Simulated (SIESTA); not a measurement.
# Several settings converged on CdTe (F-43m, 2 atoms in the cell)

```
CELL_PARAMETERS angstrom
      0.00000     3.24972     3.24972
      3.24972     0.00000     3.24972
      3.24972     3.24972     0.00000
ATOMIC_POSITIONS crystal
  Cd 0.00000 0.00000 0.00000
  Te 0.25000 0.25000 0.25000
```

Base method: GGA PBE, numerical atomic orbitals DZP, PseudoDojo PBE standard norm-conserving potentials (rewritten from UPF to PSML) in SIESTA 5.4.2.

Base settings: XC.functional = GGA; XC.authors = PBE; potentials = PseudoDojo PBE standard; PAO.BasisSize = DZP; PAO.EnergyShift = 0.01 Ry; MeshCutoff = 350 Ry; kgrid.MonkhorstPack = 7 7 7; OccupationFunction = FD; ElectronicTemperature = 50 meV; MaxSCFIterations = 150.

Core times come from one kind of shared machine, to one figure; runs under 30 s give none.

**The force threshold of a relaxation**

On CdTe (R3m, 2 atoms in the cell): one atom moved by 0.15 angstrom.

In this ladder: MD.TypeOfRun = FIRE; MD.Steps = 40. SIESTA compares the threshold with the largest single component of a force, while the table gives the length of the largest force vector, which can therefore lie above the threshold.

The mesh stays at the base's, so the ladder's end is converged at best in this setting alone.

Only quantities that move along the ladder and can be compared are tabulated.

```tsv
MD.MaxForceTol	free energy less the last step's (meV/atom)	largest force left (eV/Å)	relaxation steps	core time / last (rough)
0.2 eV/Ang	0.29	0.0804	4	0.3
0.1 eV/Ang	0.29	0.0804	4	0.3
0.05 eV/Ang	0.29	0.0804	4	0.3
0.03 eV/Ang	0.10	0.0480	7	0.4
0.02 eV/Ang	0.04	0.0310	8	0.4
0.01 eV/Ang	0.00	0.0104	9	0.5
0.005 eV/Ang	0.00	0.0074	19	0.8
0.002 eV/Ang	0.00	0.0032	21	1
```

Coarsest MD.MaxForceTol that holds the free energy within 0.05 meV/atom of the last step, with all finer ones: 0.02 eV/Ang, at about 0.4 of the last step's time; the step before is off by 0.10 meV/atom.

Coarsest MD.MaxForceTol that holds the largest force left within 0.02 eV/Å of the last step, with all finer ones: 0.01 eV/Ang; the step before is off by 0.028 eV/Å.

Two neighbours can agree and both be off: 0.2 eV/Ang and 0.1 eV/Ang differ by 0.00 meV/atom in the free energy, yet lie about 0.29 meV/atom from the last step.

**The size of the supercell around a displaced atom**

On CdTe (F-43m, 4 atoms in the cell), and larger cells.

Steps: 2 x 1 x 1 supercell, one Cd atom moved by 0.02 angstrom along z; 2 x 2 x 1 supercell, one Cd atom moved by 0.02 angstrom along z; and so on, with the mesh thinned in proportion.

Only quantities that move along the ladder and can be compared are tabulated.

| atoms | largest change of a force by the displacement (eV/Å) | core time / last (rough) |
|---|---|---|
| 4 | 0.1170 | 0.1 |
| 8 | 0.1284 | 0.2 |
| 16 | 0.1190 | 0.6 |
| 24 | 0.1197 | 1 |

Smallest size that holds the largest change of a force by the displacement within 0.002 eV/Å of the last step, with all finer ones: 16; the step before is off by 0.0086 eV/Å.

On the base run: the starting cell has typed, rounded lattice constants, without a prior relaxation at this level. Its lattice was rescaled by up to half a per cent. Values carry the incompleteness of an atom-centred basis.

Left out of this page: 1 run of the series failed or unconverged.
